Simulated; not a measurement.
The complex Al vacancy + Ag on the Al site in fcc Al (the Al site; Al 2.86 Å away) and its isolated parts, neutral cells.

The numbers are results of PBE, PAW (plane waves to 420 eV), not measurements. Details: 108-site cell; 4×4×4 shifted k-points; energies good to tenths of an eV; the relaxation kept the symmetry of the starting site.

| defect | charge | E_f, elements as references (eV) |
|---|---|---|
| Al vacancy | 0 | 0.58 |
| Ag on the Al site | 0 | 0.01 |

**Question.** Is the complex bound, and by how much?

**Answer.** The complex has E_f = 0.49 eV: 0.58 + 0.01 − (0.49) = 0.10 eV, within the error of this cell, so no clear binding.
